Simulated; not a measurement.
Where the default PAW files enter, the runs use the earlier of the program's two default sets.

Evanescent states of SnS$_{2}$ (P-3m1, CdI2 type, 3 atoms a cell, 22.6 Å³ an atom) along the normal of (110)

Method: r2SCAN (plane waves, PAW).

The gap is the functional's own, uncorrected, and κ follows it; spin-orbit coupling is left out. Mid-gap means the computed energy nearest the middle.

Energies count from the valence-band top; κ is the least over a 6×6 mesh across the current.

```
E (eV)  κ (1/Å)  where
------  -------  -----
0.04      0.125  off Γ
0.14      0.141  off Γ
0.23      0.154  off Γ
0.32      0.164  off Γ
0.41      0.173  off Γ
0.49      0.180  off Γ
0.58      0.183      Γ
0.68      0.182      Γ
0.77      0.181      Γ
0.85      0.180      Γ
0.94      0.178      Γ
1.03      0.168  off Γ
1.12      0.155  off Γ
1.22      0.140  off Γ
1.30      0.122  off Γ
1.40      0.100  off Γ
1.49      0.069  off Γ
```

### Question
How thick must the barrier be to attenuate the transmission by 10^6 when the electrodes' Fermi level lies at 0.41 eV, and what attenuation does that film give at 1.22 eV?

### Answer
d = 6 ln 10 / (2 × 0.173) = 39.9 Å. At 1.22 eV it gives 6 × 0.140/0.173 = 4.9 decades.
